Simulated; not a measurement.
System: rock-salt BN (model structure). Method: PBE-D3(BJ) (PAW).

Settings: plane-wave cutoff 500 eV, 20×20×20 k mesh, Fermi–Dirac smearing 0.05 eV, scalar-relativistic PAW data made under PBE.

Cell (relaxed at this level):

```cif
data_B4N4
_chemical_formula_sum 'B4 N4'
_space_group_name_H-M_alt 'Fm-3m'
_space_group_IT_number 225
_space_group_name_Hall '-F 4 2 3'
_cell_length_a 3.48185
_cell_length_b 3.48185
_cell_length_c 3.48185
_cell_angle_alpha 90.000
_cell_angle_beta 90.000
_cell_angle_gamma 90.000
loop_
_atom_site_label
_atom_site_type_symbol
_atom_site_symmetry_multiplicity
_atom_site_Wyckoff_symbol
_atom_site_fract_x
_atom_site_fract_y
_atom_site_fract_z
_atom_site_occupancy
B1 B 4 a 0.00000 0.00000 0.00000 1
N1 N 4 b 0.50000 0.50000 0.50000 1
```
(The calculation used a cell of 2 atoms; values per cell refer to that cell.)

Question: What does this level give for the band gap?

Answer: 
band gap: 1.29 eV (on the SCF k mesh)

Note: the relaxation could raise the start's symmetry but not lower it, so the cell can be a saddle point.

The computed numbers hold no vibrational or temperature effects.

Computing time: roughly 22 core-seconds.

A model structure was made by putting elements into a prototype or built by hand; it is no filed structure, need not be a known phase, and can be a saddle point held by its symmetry.
